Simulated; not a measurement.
SnTe, response to strain

Take SnTe in the rock salt structure (space group Fm-3m, No. 225; a = 6.370 Å) as the base. Axes: x, y, z lie along the cube axes.

Strains are applied to the cell; under biaxial strain the out-of-plane vector relaxes. Symmetry holds the atoms at inversion centres (R-3m under strain), so the polar shift of Sn against Te, known from SnTe's low-temperature phase, is excluded.

The values are results of r2SCAN, no SOC, not measurements.

Notes on the quantities. energy relative to the base: free energy F; pressure: mean of the normal stresses, compression positive.

```csv
variant,energy relative to the base,volume per atom,pressure,band gap
base,0 meV/atom,32.30 Å³,0.0 kbar,0.13 eV
"biaxial strain +0.42 %, plane normal [111], relaxed out of plane",+0.3 meV/atom,32.45 Å³,-1.9 kbar,0.08 eV
"biaxial strain +0.83 %, plane normal [111], relaxed out of plane",+1.0 meV/atom,32.59 Å³,-0.4 GPa,zero
"biaxial strain +1.25 %, plane normal [111], relaxed out of plane",+2.2 meV/atom,32.73 Å³,-0.6 GPa,zero
"biaxial strain +1.67 %, plane normal [111], relaxed out of plane",+3.9 meV/atom,32.88 Å³,-0.8 GPa,zero
"biaxial strain +2.08 %, plane normal [111], relaxed out of plane",+5.9 meV/atom,33.01 Å³,-0.9 GPa,zero
"biaxial strain +2.50 %, plane normal [111], relaxed out of plane",+8.5 meV/atom,33.15 Å³,-1.1 GPa,zero
```

Spin-orbit coupling, missing from the scalar runs, can matter with Te. No phonon test of stability was made. All final runs are without spin polarisation. Gaps under 0.05 eV, about the width of the smearing, are given as zero. A zero or small gap of SnTe can be the functional's error rather than a property of the material.
